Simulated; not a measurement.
BaSnO3 under load (space group P4/mmm), PBEsol with spin-orbit coupling, rigid bands run with an electronic-structure code. Condition of this run: uniaxial stress zz = -2 GPa (compression positive) (the target of the relaxation). Band gap 0.80 eV, N_c = 1.66e18 cm⁻³ and N_v = 2.68e20 cm⁻³ at 300 K, conductivity masses along x (a = (4.11, 0.00, 0.00) Å; b = (0.00, 4.11, 0.00) Å; c = (0.00, 0.00, 4.16) Å) of 0.167 mₑ (electrons) and 1.74 mₑ (holes). Take k_BT = 0.02585 eV.

### Question
A film of it is 5 nm thick, with its normal along the direction named. Estimate the confinement energies in an infinite well.

### Answer
ħ²π²/(2m t²) = 0.376 eV·nm²/(m/mₑ × t²) gives 90.1 meV for electrons and 8.64 meV for holes, so the gap would widen to about 0.90 eV. Finite barriers and nonparabolic bands lower this, and with several valleys or bands the heaviest mass along the normal sets the lowest level, not this average.

### Question
What built-in voltage has an abrupt junction with N_A = 1e17 and N_D = 1e17 cm⁻³, all dopants ionised?

### Answer
V_bi = E_g/e − (k_BT/e) ln(N_c N_v/(N_A N_D)) = 0.80 − 0.02585 × 10.70 = 0.52 V, for the computed gap.

### Question
What thermal injection velocity √(2k_BT/πm) limits a ballistic channel along the direction named?

### Answer
1.32e7 cm/s for electrons and 4.08e6 cm/s for holes, a ratio of √(m_h/m_e) = 3.23, for dilute carriers.

Rigid bands with the computed gap; masses take one relaxation time for all states.
